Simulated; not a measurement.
Start from GaSb in the zinc blende structure (space group F-43m, No. 216; a = 6.214 Å). Axes: x, y, z lie along the cube axes.

(Cell as relaxed with PBE.)

Levels (PAW, earlier PAW set): PBE (420 eV, without spin-orbit coupling); PBEsol (420 eV, no spin-orbit coupling).

Each level relaxes its own structure.

| base | PBE | PBEsol |
|---|---|---|
| volume per atom | 29.99 Å³ | 28.54 Å³ |
| lattice parameter a | 6.214 Å | 6.112 Å |
| band gap | zero | zero |

Now apply this change: tensile biaxial strain of 2.39 % in the plane normal to [110], as in epitaxy on a mismatched substrate; the out-of-plane cell vector and the atoms relax.

| quantity | PBE | PBEsol |
|---|---|---|
| energy relative to the base (free energy F) | +10 meV/atom | +11 meV/atom |
| shortest interatomic distance | 2.709 Å | 2.664 Å |

PBE's energy relative to the base lies 0.7 meV/atom below PBEsol's; PBE's shortest interatomic distance lies 0.045 Å above PBEsol's (1.7 %). Neither level is exact; PBEsol is the comparison here, not a measurement.

A biaxial case was relaxed in a doubled cell and then solved in the primitive one. Spin-orbit coupling, missing from the scalar runs, can matter with Sb. Stability against distortions was not tested. All final runs are without spin polarisation. Gaps under 0.05 eV, about the width of the smearing, are given as zero. A zero or small gap of GaSb can be the functional's error rather than a property of the material.
